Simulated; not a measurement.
Worked example: zone-centre phonon calculation of Y (P1, 4 atoms in the cell).

Method: PBE, PAW files (plane waves).

```
Y
1.0
    3.62122     0.00000     0.00000
   -1.81061     3.13607     0.00000
    0.00000     0.00000    11.65131
Y
4
Direct
  0.00247   0.98578   0.00691
  0.01651   0.01023   0.50118
  0.32926   0.65056   0.23634
  0.65177   0.35342   0.75557
```

Reference input (self-consistent single point, DFT, PBE, plane waves, PAW files): kpoints.mp_grid.grid = 6 6 2; hamiltonian.xc = pbe; hamiltonian.pseudopotentials = {kind: paw} (the program's default PAW files); scf.occupations.method = fermi_dirac; scf.occupations.width = 0.1 eV. This run's input differs from it in these lines:

```diff
@@ -18,6 +18,4 @@
   occupations: { method: fermi_dirac, width: 0.1 eV }
-output:
-  forces: true
-  eigenvalues: true
-  stress: true
+phonons:
+  method: dfpt
```

Log, with long lists cut:

```
SCF iter   1: F=—  HF=-15394.997408 eV  |F-HF|=—  |Δ(HF+E_count)|=         —  Δρ=1.70e-2  dr2=3.91e0  ethr=3.10e-3  ⟨swp⟩=4.6  Hψ=9369  notcnv=0
all-band conjugate gradients solve this SCF's bands
automatic band count: the SCF goes on with 32 bands, as 27 were too few: the levels above may hold too much charge
preconditioner: auto → Kerker (q_TF=auto, 2.271 Å⁻¹)
SCF iter   2: F=—  HF=-15394.806796 eV  |F-HF|=—  |Δ(HF+E_count)|=   1.91e-1  Δρ=9.00e-3  dr2=3.11e-1  ethr=3.10e-3  ⟨swp⟩=1.1  Hψ=1603  notcnv=0
   [... lines left out ...]
SCF iter   9: F=—  HF=-15394.755121 eV  |F-HF|=—  |Δ(HF+E_count)|=   3.28e-9  Δρ=1.06e-6  dr2=5.69e-9  ethr=2.26e-10  ⟨swp⟩=1.8  Hψ=1401  notcnv=0
SCF iter  10: F=—  HF=-15394.755121 eV  |F-HF|=—  |Δ(HF+E_count)|=  3.18e-10  Δρ=3.42e-7  dr2=7.70e-10  ethr=1.29e-11  ⟨swp⟩=1.5  Hψ=1334  notcnv=0
SCF iter  11: F=—  HF=-15394.755121 eV  |F-HF|=—  |Δ(HF+E_count)|=  7.28e-12  Δρ=9.52e-8  dr2=3.05e-11  ethr=1.75e-12  ⟨swp⟩=1.0  Hψ=1280  notcnv=0
SCF iter  12: F=-15394.755121 eV  HF=-15394.755121 eV  |F-HF|=0.00e0  |Δ(HF+E_count)|=  1.82e-12  Δρ=2.21e-8  dr2=1.60e-12  ethr=1.00e-12  ⟨swp⟩=5.3  Hψ=4582  notcnv=0
SCF 1 converged in 12 iterations: F = -15394.755121 eV  dr2 = 1.60e-12
DFPT response loops at Γ: preconditioner auto → Kerker (q_TF=auto, 2.271 Å⁻¹) (partly filled bands, converged f_vac=0.000) …
phonon interpolation: 2 periodic images of 2 blocks of the force constants (a block to an ordered pair of atoms and a translation) lie up to 5.35e-3 Å farther …
Free energy (F): -15394.755121 eV
Internal energy: -15394.541148 eV  (E = F + TS)
E sigma→0 (E₀):  -15394.648134 eV
Entropy (-TS):   -0.213974 eV (-53.493 meV/atom)
Fermi energy:    9.321834 eV
   [... lines left out ...]
  ASR residual: 7.033e-4 → 0.000e0 eV/Å²; symmetrization residual: 1.016e-5 eV/Å²
  ASR residual per site (eV/Å²): 2.66e-4 7.03e-4 4.05e-4 4.55e-4
  Γ frequencies (cm⁻¹): 0.00 0.00 0.00 45.10 51.49 57.16 62.27 77.56 80.82 87.43 106.94 146.71
  non-analytic LO–TO correction: not included (Born effective charges unavailable; polar crystals: no LO–TO splitting at Γ)
```

The run converged in 12 iterations. 

Summary of the result:
```
Property                                                                                         Result
--------------------------------------------------------  ---------------------------------------------
Free energy E − TS (on the zero of these files)                                          -15394.7551 eV
Fermi level (on the code's own zero)                                                            9.32 eV
Zone-centre frequencies (cm⁻¹; negative means imaginary)  0, 0, 0, 45, 51, 57, 62, 78, 81, 87, 107, 147
```

The starting cell was generated: these elements placed on a structure prototype, without a prior relaxation; it need not be a known phase or ordering of this composition. Its atoms were displaced at random from the sites of space group no. 194. Forces of up to 0.75 eV/Å remain on them, so the frequencies describe the curvature of the energy at this displaced geometry, not the phonons of an equilibrium structure; for those, relax the atoms first.

Cost on one core of a shared machine: roughly 2 min.

Keys are those of the program.
